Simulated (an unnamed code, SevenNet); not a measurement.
For AlB2-type AlB2, the machine-learned potential SevenNet-l3i5 (trained on PBE and PBE+U data) gives:

- equilibrium lattice constant a: 3.007 Å
- c axis length: 3.278 Å

Question: What does PBE0 in the unnamed code (PAW) give for the same quantities?

Answer: 
- lattice constant a: 2.992 Å (decreases by 0.5 %)
- lattice parameter c: 3.269 Å (falls by 0.3 %)

For comparison: lattice constant a 3.006 Å (measured, 300 K, no zero-point or thermal correction, Al-deficient sample, Al0.89B2; as tabulated in Loa et al. (2002), arXiv:cond-mat/0206051); lattice parameter c 3.255 Å (measured, 300 K, no zero-point or thermal correction, Al-deficient sample, Al0.89B2; as tabulated in Loa et al. (2002), arXiv:cond-mat/0206051).

Changes are worked out from the printed values.

Unless a cell is named, each level is at its own relaxed cell (SevenNet-l3i5 8.56, PBE0 8.45 Å³/atom).

The unnamed code's density-functional and Hartree–Fock values are scalar-relativistic unless marked +SOC, with PAW data made under PBE.

The unnamed code is a program for electronic structure.
